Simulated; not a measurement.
# BaTe: pressure series

The parent structure is BaTe in the rock salt structure (space group Fm-3m, No. 225; a = 7.0644 Å).

Cell and atoms are relaxed at each pressure.

Method: Kohn–Sham DFT with the PBE functional, run with PAW and 420 eV plane waves, no spin-orbit coupling.

```json
[
 {"pressure (GPa)": "-2", "volume per atom (Å³/atom)": "47.935"},
 {"pressure (GPa)": "-1", "volume per atom (Å³/atom)": "45.762"},
 {"pressure (GPa)": "0", "volume per atom (Å³/atom)": "44.070"},
 {"pressure (GPa)": "0.3", "volume per atom (Å³/atom)": "?"},
 {"pressure (GPa)": "0.7", "volume per atom (Å³/atom)": "43.056"},
 {"pressure (GPa)": "1.5", "volume per atom (Å³/atom)": "42.039"},
 {"pressure (GPa)": "3", "volume per atom (Å³/atom)": "40.409"},
 {"pressure (GPa)": "7.5", "volume per atom (Å³/atom)": "36.895"},
 {"pressure (GPa)": "10", "volume per atom (Å³/atom)": "35.459"}
]
```

### Question
Fit the third-order Birch–Murnaghan form P(V) = (3B₀/2)[(V₀/V)^(7/3) − (V₀/V)^(5/3)]·[1 + (3/4)(B₀′ − 4)((V₀/V)^(2/3) − 1)] (squares taken in P) to the rows shown and predict the withheld row.

### Answer
Least squares on the printed values gives V₀ = 44.072 Å³/atom, B₀ = 28.6 GPa, B₀′ = 4.3; this predicts 43.622 Å³/atom, and the run gives 43.640 Å³/atom, 0.018 higher.

Load acts through the strain it causes; cell and atoms are relaxed under it. Whether these cells are dynamically stable was not tested. Competing high-pressure phases were not computed.
